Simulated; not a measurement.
A run: SnSe with a change (pressure 45 GPa); the program, PBEsol-D3(BJ), PAW, cutoff 420 eV, without spin-orbit coupling.

Input:

Input:
```yaml
crystal:
  lattice:
    - [10.1875542312, 0, 0]
    - [0, 3.7174640716, 0]
    - [0, 0, 3.8785963232]
  atoms:
    - { symbol: Sn, position: [0.613701837, 0.75, 0.5000288251] }
    - { symbol: Sn, position: [0.886298163, 0.25, 0.0000288251] }
    - { symbol: Sn, position: [0.386298163, 0.25, 0.4999711749] }
    - { symbol: Sn, position: [0.113701837, 0.75, 0.9999711749] }
    - { symbol: Se, position: [0.3669671453, 0.75, 0.9999785244] }
    - { symbol: Se, position: [0.1330328547, 0.25, 0.4999785244] }
    - { symbol: Se, position: [0.6330328547, 0.25, 0.0000214756] }
    - { symbol: Se, position: [0.8669671453, 0.75, 0.5000214756] }
basis: { ecutwfc: 420, ecutrho_ratio: 4, xc_grid: 2, fft_grid_basis: typed }
kpoints: { mp_grid: { grid: [3, 8, 8] } }
hamiltonian:
  xc: pbesol
  dispersion: d3bj
  pseudopotentials: { kind: paw }
scf: { occupations: { method: fermi_dirac, width: 0.05 } }
relax: { f_tol: 0.01, max_steps: 60, cell: { stress_tol: 0.02, p_target: 45.0 } }
output: { forces: true, stress: true }
checkpoint: { write: state.ck, write_every: 1000 }
```

Output (explanatory and most iteration lines left out):

```
Relaxation: its limit of steps is 60 (relax.max_steps)
Pseudopotential: Sn, paw, valence charge 14
Pseudopotential: Se, paw, valence charge 16
Crystal: 8 atoms, lattice volume = 146.890 Å³
Basis set: ecut = 420 eV, 2859 PW (Γ), exchange–correlation on 144×50×54 points (8 copies of the dense FFT grid, shifted against one another)
Bands: 72, of which v1, the nominal top of the filled ones, is band 60 counted from 1 (59 counted from 0)
Symmetry: 8 space group operations
Space group: Pnma (ITA 62), of the structure as read, at distance tolerance 5.3e-5 Å
k-points: 50 of 192
Functional: x = pbesol(κ = 0.804, μ = 0.12345679012345678), c = pbesol(β = 0.046)
SCF iter   1: F=—  HF=-45498.966108 eV  |F-HF|=—  |Δ(HF+E_count)|=         —  Δρ=3.66e-3  dr2=1.68e-2  ethr=1.77e-3  ⟨swp⟩=6.7  Hψ=14877  notcnv=0  defer=47
SCF iter   2: F=—  HF=-45498.958428 eV  |F-HF|=—  |Δ(HF+E_count)|=   7.68e-3  Δρ=1.96e-3  dr2=5.52e-3  ethr=1.40e-5  ⟨swp⟩=2.0  Hψ=5917  notcnv=0  defer=160
SCF 1 converged in 7 iterations: F = -45498.957222 eV  dr2 = 8.82e-8
relax step   1: F+E_penalty+E_count = -45498.95722226 eV  Δ(F+E_penalty+E_count) = +0.000e0 eV  max|allowed force component| = 3.456e-4 eV/Å  Δτ_max = 0.0000 Å  P = +30.001 GPa  Ω = 146.890 Å³  (7 SCF iters, dr2 threshold 1.00e-7 eV, accepted)
[... steps on the carried basis left out ...]
relax step   8: F+E_penalty+E_count = -45496.53819882 eV  Δ(F+E_penalty+E_count) = +5.454e-3 eV  max|allowed force component| = 1.168e-3 eV/Å  Δτ_max = 0.0000 Å  P = +45.002 GPa  Ω = 136.444 Å³  stress off target by 1.92e-2 GPa  SCF on the basis re-selected at this cell (its energy is not comparable with the rows above)  (7 SCF iters)
SCF converged after 7 iterations
Free energy (F): -45496.538199 eV
Internal energy: -45496.528428 eV  (E = F + TS)
E sigma→0 (E₀):  -45496.533313 eV
Entropy (-TS):   -0.009771 eV (-1.221 meV/atom)
Fermi energy:    17.374374 eV
  E_disp       = -4.267711  (pairwise vdW)
--- Forces (eV/Å), atoms counted from 1 ---
  atom   1  Sn     0.00116843    -0.00000000     0.00005073
  atom   2  Sn    -0.00116843    -0.00000000     0.00005073
  atom   3  Sn    -0.00116843    -0.00000000    -0.00005073
  atom   4  Sn     0.00116843    -0.00000000    -0.00005073
  atom   5  Se    -0.00067695     0.00000000     0.00027001
  atom   6  Se     0.00067695     0.00000000     0.00027001
  atom   7  Se     0.00067695     0.00000000    -0.00027001
  atom   8  Se    -0.00067695     0.00000000    -0.00027001
--- Stress (GPa, compression-positive) ---
       44.987143      -0.000000       0.000000
       -0.000000      44.999805      -0.000000
        0.000000      -0.000000      45.019193
  P = ⅓ Tr σ = 45.0020 GPa (450.020 kbar)
--- Relaxed structure (7 steps of the walk, 7 accepted, 1 SCFs on fresh bases) ---
  cell:  # Å, volume = 136.4441 Å³
    - [9.906738767843956, -4.706358788996081e-34, 3.476908620301638e-32]
    - [-1.717362117452108e-34, 3.583906858013452, -1.221235283521499e-33]
    - [1.323723553583851e-32, -1.2741693232800836e-33, 3.8429721321646615]
  atoms:
    - { symbol: Sn, position: [0.6147646196566512, 0.7500000000000002, 0.5000138322577253] }
    - { symbol: Sn, position: [0.885235380343349, 0.25000000000000006, 1.3832257725411747e-5] }
    - { symbol: Sn, position: [0.38523538034334914, 0.25000000000000006, 0.4999861677422745] }
    - { symbol: Sn, position: [0.11476461965665107, 0.7500000000000002, 0.9999861677422744] }
    - { symbol: Se, position: [0.3700063132836056, 0.7500000000000002, 0.9999856675096] }
    - { symbol: Se, position: [0.12999368671639444, 0.25000000000000006, 0.4999856675096004] }
    - { symbol: Se, position: [0.6299936867163946, 0.25000000000000006, 1.4332490399602731e-5] }
    - { symbol: Se, position: [0.8700063132836056, 0.7500000000000002, 0.5000143324903995] }
```

A case with no gap was solved on a k-mesh chosen for an insulator, which is coarse for it. Load acts through the strain it causes; cell and atoms are relaxed under it. No phonon test of stability was made. No other phases were tried under pressure. The final runs are not spin-polarised. Along this pressure series the structure jumps between pressure 1.8 GPa and pressure 4.2 GPa; cells beyond that are another form of it. The cell was made from SnSe in the GeS type structure (space group Pnma, No. 62) by this change: pressure 45 GPa.
